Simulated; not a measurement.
**Several settings converged on GePd (Pnma, 8 atoms in the cell)**

```
CELL_PARAMETERS angstrom
      5.76622     0.00000     0.00000
      0.00000     3.53861     0.00000
      0.00000     0.00000     6.27726
ATOMIC_POSITIONS crystal
  Ge 0.81460 0.75000 0.57781
  Ge 0.18540 0.25000 0.42219
  Ge 0.68540 0.25000 0.07781
  Ge 0.31460 0.75000 0.92219
  Pd 0.99622 0.75000 0.19099
  Pd 0.00378 0.25000 0.80901
  Pd 0.50378 0.25000 0.69099
  Pd 0.49622 0.75000 0.30901
```

Base method: LDA (PW92), default PAW files made with PBE (plane waves).

Base settings: basis.ecutwfc = 30.9 Ry; kpoints.mp_grid.grid = 3 6 3; hamiltonian.xc = lda; hamiltonian.pseudopotentials = {kind: paw} (the program's default PAW files); scf.occupations.method = gaussian; scf.occupations.width = 0.0073 Ry.

Core times come from one kind of shared machine, to one figure; runs under 30 s give none.

**Zone-centre phonons against the cutoff**

In this ladder: phonons.method = dfpt.

The mesh stays at the base's, so the ladder's end is converged at best in this setting alone.

Frequencies are those of the unrelaxed cell, without the LO-TO term of polar crystals.

Only quantities that move along the ladder and can be compared are tabulated.

```tsv
basis.ecutwfc	highest zone-centre frequency (cm⁻¹)	lowest optical frequency (cm⁻¹)	core time / last (rough)
15.4 Ry	232.8	72.8	0.2
18.4 Ry	224.2	72.8	0.2
21.7 Ry	225.2	82.0	0.3
30.9 Ry	230.4	82.6	0.6
37.1 Ry	230.4	82.6	1
```

Coarsest basis.ecutwfc that holds the highest zone-centre frequency within 1 cm⁻¹ of the last step, with all finer ones: 30.9 Ry; the step before is off by 5.1 cm⁻¹.

Coarsest basis.ecutwfc that holds the lowest optical frequency within 5 cm⁻¹ of the last step, with all finer ones: 21.7 Ry, at about 0.3 of the last step's time; the step before is off by 9.8 cm⁻¹.

**The force threshold of a relaxation**

On GePd (Pm, 8 atoms in the cell): one atom moved by 0.15 angstrom.

In this ladder: relax = atoms.

The mesh stays at the base's, so the ladder's end is converged at best in this setting alone.

Only quantities that move along the ladder and can be compared are tabulated.

| relax.f_tol | largest force left (eV/Å) | relaxation steps | core time / last (rough) |
|---|---|---|---|
| 0.2 eV/Å | 0.0127 | 3 | 0.5 |
| 0.05 eV/Å | 0.0132 | 4 | 0.6 |
| 0.02 eV/Å | 0.0134 | 4 | 0.6 |
| 0.001 eV/Å | 0.0002 | 7 | 1 |

The largest force left is what relax.f_tol bounds, not a quantity that converges to a value of its own: each run stops once it is below the threshold, and may end well below it, as at 0.2 eV/Å.

On the base run: the starting cell comes from a database of computed structures (which also holds hypothetical and non-ambient phases and stackings), without a prior relaxation at this level. Its lattice was rescaled by up to half a per cent. Spin polarisation is off. In the base run, with a pressure of about -5 GPa the cell is away from its equilibrium volume at this level. Without a gap this mesh is coarse (it stands for a supercell whose shortest vector is 17 Å).

Keys are those of the program.
